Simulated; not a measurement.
Consider SnSe2 in the CdI2 type structure (space group P-3m1, No. 164; a = 3.794 Å, c = 5.742 Å; layered, stacked along the Cartesian z axis). Axes: x lies along a and z along c of the hexagonal cell.

The change: uniaxial strain ε_yy = +1.23 %, all other strain components held at zero, atoms relaxed at fixed cell.

Levels (PAW, earlier PAW set): PBEsol-D3(BJ) (420 eV, no SOC); r2SCAN (500 eV, no SOC).

The geometry is relaxed with PBEsol-D3(BJ), which makes c clearly shorter than measured; the gaps belong to this compressed stacking.

PBEsol-D3(BJ) band gap: zero
PBEsol-D3(BJ) gap character: absent

Predict the band gap and gap character from r2SCAN.

The band gap changes from zero to 0.35 eV; the gap character goes from absent to indirect, Γ–C (21 % along) → k = (0.400, 0, -1/3) in the run's primitive reciprocal basis.

Single points use the geometry relaxed with PBEsol-D3(BJ). The mesh was chosen for an insulator and is coarse for the gapless case. Whether these cells are dynamically stable was not tested. All final runs are without spin polarisation. Gaps under 0.05 eV, about the width of the smearing, are given as zero. The zero or small gap of SnSe2 can change with the level of theory. Labels are those of the standard path for the strained cell's space group, C2/m.
